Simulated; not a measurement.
Base system: GaN in the zinc blende structure (space group F-43m, No. 216; a = 4.498 Å).

Method: plane-wave PAW DFT at the PBEsol level (unnamed code 420 eV), no spin-orbit coupling, earlier PAW set.

Its conduction minimum is a single valley at Γ with mass 0.15 mₑ.

Modification: electron doping at 7.0×10^20 cm⁻³ (0.0159 per cell), with a uniform compensating background at fixed cell and a 300 K Fermi–Dirac width.

Task: Where would a parabolic band put the Fermi level, and where does the calculation put it?

Result: k_F = (3π²n)^(1/3) = 0.275 Å⁻¹, so ħ²k_F²/2m = 1.9 eV above the band edge at zero temperature. The calculation gives 1.10 eV (to 0.05 eV): the band is strongly non-parabolic, rising more slowly away from Γ than the parabola. The valley at X lies above this Fermi level and stays empty.

Charged cell with a jellium background: band edges are those of the host's band count, energies are not comparable with the neutral cell, and many-body gap narrowing is missing. The levels and masses belong to the bands next to the band gap. Masses are band curvatures over ±0.01 Å⁻¹ around the edge. Stability against distortions was not tested. This is not the structure that GaN has at room temperature and ambient pressure.
